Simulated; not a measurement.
A (0001) superlattice of 6 layers of GaN and 6 of InN (both in the wurtzite type), in-plane lattice that of GaN strained by -2 %; the cell holds Ga6N12In6. The layers are 15.9 Å (GaN) and 18.8 Å (InN) thick, and the averaged potential energy of an electron has a slope of +7.9 MV/cm × e in GaN.

Level of theory: PBE (plane waves to 420 eV, PAW). Spin–orbit coupling is left out. PBE gives the strained InN no gap, and the superlattice's bands overlap by 0.06 eV, so free carriers can screen the fields here. Its k-point mesh 12×12×1, Fermi–Dirac width 0.01 eV.

**Question.** What slope does periodicity ask of InN, and what drop builds up across GaN?

**Answer.** The potential must return over a period, so the slope in InN is −(+7.9) × 15.9 / 18.8 = -6.7 MV/cm × e if the steps at the two interfaces cancel; the supercell shows -4.4, so the steps don't cancel or the potential isn't straight throughout the layers. The drop across GaN is 1.26 eV.
